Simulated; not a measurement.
The parent structure is Ge2Sb2Te5 in the Petrov stacking, with the Ge layers next to the van der Waals gap and the Sb layers inside the block, not the Kooi stacking, where they swap places (space group P-3m1, No. 164; a = 4.214 Å, c = 17.690 Å). Axes: x lies along a and z along c of the hexagonal cell.

Calculations: r2SCAN+rVV10 (plane waves to 500 eV, PAW, spin-orbit coupling left out), earlier PAW set.

Before the change:

* **Pressure**: 0.0 GPa

Modification: the cell is compressed by 2.81 % along z with no lateral relaxation; the atoms relax in the strained cell.

**Question.** How does this affect the pressure?

**Answer.** The pressure (mean of the normal stresses, compression positive) goes from zero to 0.8 GPa.

**Question.** Predict the new energy relative to the base.

**Answer.** The energy increases by 2.9 meV/atom.

**Question.** How does this affect the largest internal atomic displacement?

**Answer.** The largest internal atomic displacement amounts to 0.075 Å.

No phonon test of stability was made. The final runs are not spin-polarised.

The program is a code for electronic structure.
